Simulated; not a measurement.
Consider Al-vacancy pair (Al on one host Ta site, one Ta site vacant) in epsilon TaN, neutral cell. All values below come from PBE, PAW (plane waves to 420 eV).

Cell of 72 host sites held at the relaxed PBE lattice; a 2×2×3 k-point mesh shifted by half a step along c; Fermi-Dirac width 0.10 eV, spin-restricted; finite-size errors left in. Energies are static. Spin-orbit coupling is left out. Forms of the defect that were not tried may lie lower.

Barriers: single points on a 4×4×4 k-point mesh shifted by half a step along c at the bands' geometries.

Relaxed starting cell (atoms counted from 1):

```
CELL_PARAMETERS angstrom
     10.45455     0.00000     0.00000
     -5.22727     9.05390     0.00000
      0.00000     0.00000     8.76422
ATOMIC_POSITIONS crystal
  Al 0.99940 0.99979 0.96174
  Ta 0.99945 0.99987 0.65834
  Ta 0.99942 0.50188 0.00100
  Ta 0.99945 0.50144 0.33259
  Ta 0.99943 0.50104 0.66673
  Ta 0.50145 0.99986 0.00101
  Ta 0.50104 0.99987 0.33258
  Ta 0.50063 0.99986 0.66672
  Ta 0.49741 0.49785 0.00101
  Ta 0.49786 0.49828 0.33259
  Ta 0.49825 0.49868 0.66674
  Ta 0.33373 0.16407 0.16971
  Ta 0.33208 0.16483 0.49752
  Ta 0.33061 0.16553 0.83372
  Ta 0.33279 0.66653 0.16614
  Ta 0.33280 0.66655 0.50036
  Ta 0.33278 0.66655 0.83358
  Ta 0.83522 0.16997 0.16967
  Ta 0.83445 0.16754 0.49749
  Ta 0.83374 0.16538 0.83369
  Ta 0.82939 0.66556 0.16969
  Ta 0.83177 0.66721 0.49749
  Ta 0.83394 0.66869 0.83369
  Ta 0.16367 0.33420 0.16969
  Ta 0.16441 0.33252 0.49749
  Ta 0.16510 0.33107 0.83370
  Ta 0.16951 0.83563 0.16971
  Ta 0.16713 0.83488 0.49751
  Ta 0.16494 0.83417 0.83370
  Ta 0.66610 0.33322 0.16615
  Ta 0.66609 0.33320 0.50037
  Ta 0.66608 0.33321 0.83358
  Ta 0.66514 0.82977 0.16967
  Ta 0.66680 0.83219 0.49748
  Ta 0.66826 0.83435 0.83369
  N  0.18267 0.99988 0.00626
  N  0.19911 0.99985 0.33085
  N  0.19402 0.99987 0.66347
  N  0.19426 0.49882 0.00011
  N  0.19599 0.50205 0.33307
  N  0.19496 0.49979 0.66704
  N  0.69821 0.99987 0.00200
  N  0.69826 0.99987 0.33237
  N  0.69575 0.99987 0.66687
  N  0.69531 0.50092 0.00011
  N  0.69379 0.49769 0.33307
  N  0.69504 0.49994 0.66704
  N  0.30066 0.30111 0.00202
  N  0.30066 0.30107 0.33240
  N  0.30311 0.30355 0.66691
  N  0.30353 0.80502 0.00010
  N  0.30512 0.80334 0.33304
  N  0.30383 0.80435 0.66701
  N  0.80458 0.30399 0.00010
  N  0.80291 0.30553 0.33309
  N  0.80389 0.30424 0.66703
  N  0.81615 0.81656 0.00613
  N  0.79981 0.80021 0.33077
  N  0.80486 0.80529 0.66340
  N  0.99945 0.18310 0.00610
  N  0.99945 0.19949 0.33075
  N  0.99943 0.19442 0.66339
  N  0.99942 0.69862 0.00201
  N  0.99946 0.69864 0.33240
  N  0.99944 0.69618 0.66687
  N  0.49836 0.19470 0.00011
  N  0.50163 0.19638 0.33305
  N  0.49934 0.19537 0.66702
  N  0.50048 0.69575 0.00010
  N  0.49728 0.69421 0.33309
  N  0.49951 0.69548 0.66704
```

End state 1 differs by these moves (Å; atoms that move under 0.08 Å are left out):

```json
[
 {"atom": "1", "element": "Al", "Δx": "0.00", "Δy": "0.00", "Δz": "3.59"},
 {"atom": "2", "element": "Ta", "Δx": "0.00", "Δy": "0.00", "Δz": "0.15"},
 {"atom": "36", "element": "N", "Δx": "0.17", "Δy": "0.00", "Δz": "-0.03"},
 {"atom": "37", "element": "N", "Δx": "-0.17", "Δy": "0.00", "Δz": "-0.03"},
 {"atom": "57", "element": "N", "Δx": "-0.09", "Δy": "-0.15", "Δz": "-0.03"},
 {"atom": "58", "element": "N", "Δx": "0.09", "Δy": "0.15", "Δz": "-0.03"},
 {"atom": "60", "element": "N", "Δx": "-0.09", "Δy": "0.15", "Δz": "-0.03"},
 {"atom": "61", "element": "N", "Δx": "0.09", "Δy": "-0.15", "Δz": "-0.03"}
]
```

Estimate the forward and backward barriers to end state 1 that PBE, PAW returns for this input.

forward 1.97 eV, backward 1.97 eV; at the saddle point atom 1 has neighbours 2 N at 2.35, 2 N at 2.36, 2 N at 2.47; 2 Ta at 2.96, Ta at 3.00, Ta at 3.02 Å. The saddle point's order was not checked, and it lies on a symmetry element of the cell, where a band can be held.
